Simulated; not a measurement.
An input (DFT with PBEsol, PAW potentials and a 420 eV plane-wave cutoff, no SOC):

Input:
```yaml
crystal:
  lattice:
    - [0, 3.1720242071, 3.1720242071]
    - [3.1720242071, 0, 3.1720242071]
    - [3.1720242071, 3.1720242071, 0]
  atoms:
    - { symbol: Mg, position: [0.25, 0.25, 0.25] }
    - { symbol: Mg, position: [0.75, 0.75, 0.75] }
    - { symbol: Fe, position: [0, 0, 0] }
    - { symbol: H, position: [0.7556090715, 0.2443909285, 0.7556090715] }
    - { symbol: H, position: [0.2443909285, 0.7556090715, 0.2443909285] }
    - { symbol: H, position: [0.7556090715, 0.2443909285, 0.2443909285] }
    - { symbol: H, position: [0.2443909285, 0.7556090715, 0.7556090715] }
    - { symbol: H, position: [0.7556090715, 0.7556090715, 0.2443909285] }
    - { symbol: H, position: [0.2443909285, 0.2443909285, 0.7556090715] }
basis: { ecutwfc: 420, ecutrho_ratio: 4, xc_grid: 2, fft_grid_basis: typed }
kpoints: { mp_grid: { grid: [9, 9, 9] } }
hamiltonian:
  xc: pbesol
  dispersion: none
  pseudopotentials: { kind: paw }
scf: { occupations: { method: fermi_dirac, width: 0.05 }, convergence: { dr2_threshold: 0.0000000009 } }
output: { forces: true, stress: true }
```

Problem. Which symmetry and how many k-points will the program report, and about how many plane waves at Γ?

Solution. Space group Fm-3m (ITA 225) with 48 operations, k-points 35 of 729, and 1243 plane waves at Γ.

Stability against distortions to lower symmetry was not tested. Starting moments died away, wholly or in part, for the base; another magnetic solution may exist. All final runs are without spin polarisation. The cell is Mg$_{2}$FeH$_{6}$ (space group Fm-3m, No. 225; non-magnetic).
